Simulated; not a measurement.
System: Si(100)-2x1:H with two bare dimers, 5 layers in a 7.7 x 15.3 Å surface cell, sampled on 2x1x1. Geometries come from PBE-D3(BJ) (plane waves to 420 eV, PAW). The slab states were run without spin polarisation. Static barriers from climbing-image NEB or a saddle search; ends from one prepared geometry each; cell and mesh not converged. The saddle order is not shown.

The reaction: the adsorbed fragment of H2O loses a further H to the nearest free site, starting from the product of an earlier step (H2O dissociates at its O-H bond, O on Si and H on Si (intradimer)).

**Question.** The k mesh is made denser (doubled along each surface axis, or two more points from three on) for single points on the same geometries. What does that buy, and at what cost?

**Answer.** The barrier goes from 1.60 eV to 1.61 eV and the reaction energy from +1.02 eV to +0.97 eV, for roughly 2.8 times the cost of a single point.
